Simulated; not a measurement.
Consider a periodic stack without vacuum, rock-salt TiN (1 1 1) on 3C silicon carbide (1 1 1) (film strained to the substrate, faces as cut): substrate slab C6Si6, film N4Ti4, surface cells [[0, -1], [1, -1]] and [[0, -1], [1, -1]], film strained by +3.1 and +3.1 %, faces C/Si and N/Ti as cut (like faces can put a slab off its formula). Its start:

```yaml
crystal:
  lattice:
    - [3.09713, 0.00000, -0.09255]
    - [1.54856, 2.68219, -0.02215]
    - [-1.61226, -0.65134, 25.16331]
  atoms:
    - { symbol: C, position: [0.75025, 0.57123, 0.01888] }
    - { symbol: C, position: [0.15521, 0.92008, 0.12039] }
    - { symbol: C, position: [0.56494, 0.26533, 0.22064] }
    - { symbol: C, position: [0.98488, 0.60520, 0.32137] }
    - { symbol: C, position: [0.39751, 0.94894, 0.42212] }
    - { symbol: C, position: [0.79210, 0.30351, 0.52400] }
    - { symbol: Si, position: [0.80269, 0.58251, 0.09240] }
    - { symbol: Si, position: [0.21282, 0.92863, 0.19503] }
    - { symbol: Si, position: [0.63290, 0.26855, 0.29586] }
    - { symbol: Si, position: [0.04662, 0.61179, 0.39645] }
    - { symbol: Si, position: [0.44252, 0.96369, 0.49644] }
    - { symbol: Si, position: [0.81241, 0.32988, 0.59529] }
    - { symbol: N, position: [0.20696, 0.64492, 0.62270] }
    - { symbol: N, position: [0.91766, 0.84424, 0.73484] }
    - { symbol: N, position: [0.30877, 0.19541, 0.83015] }
    - { symbol: N, position: [0.70025, 0.54623, 0.92310] }
    - { symbol: Ti, position: [0.23966, 0.16362, 0.69491] }
    - { symbol: Ti, position: [0.61291, 0.52103, 0.78518] }
    - { symbol: Ti, position: [0.00682, 0.87117, 0.87989] }
    - { symbol: Ti, position: [0.39308, 0.22934, 0.97912] }
```

The start was prepared with a machine-learned potential, and the result is one local minimum, with the in-plane cell held and forces under 0.04 eV/Å; the film can end far from its bulk form.

Calculation: PBE (plane waves to 420 eV, PAW). Spin–orbit coupling is left out; the runs are not spin-polarised; PBE gaps are too small against experiment. Its k-point mesh 12×12×1, Fermi–Dirac width 0.05 eV.

Q: Predict the relaxed interface.

A: 
* **interface area**: 8.3 Å²
* **period**: 25.54 Å
* **gaps between the outermost planes at the two interfaces**: 0.48 and 1.00 Å
* **C–Ti contacts across the interfaces within 1.22 times the sum of covalent radii**: 3, mean 2.05 Å
* **Si–Ti contacts across the interfaces within 1.22 times the sum of covalent radii**: 3, mean 3.25 Å
* **N–Si contacts across the interfaces within 1.22 times the sum of covalent radii**: 3, mean 1.85 Å
* **estimate of the barrier**: withheld, since the two interfaces are unlike
* **slope of the mean potential energy in the substrate**: -9.2 MV/cm × e
